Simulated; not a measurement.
Wall time of one geometry of octane (C8H18) on 1 x GB300 with 34 host threads. Gaussian bases, the program's default integral fits (for RI-MP2, def2-universal-jkfit and cc-pVTZ-RIFIT), an otherwise idle machine; small jobs can leave threads idle. Runs that failed, didn't converge or took under half a second are not listed.

```csv
level/basis,basis functions,asked for,time
RI-MP2/cc-pVTZ,492,energy,1.4 s
CCSD(T)/cc-pVDZ,202,energy,1.9 s
PBE/def2-TZVPD,458,energy and forces,2.3 s
PBE0/def2-TZVPD,458,energy and forces,2.9 s
r2SCAN/def2-TZVPD,458,energy and forces,3.6 s
wB97M-V/def2-TZVPD,458,energy and forces,7.2 s
```
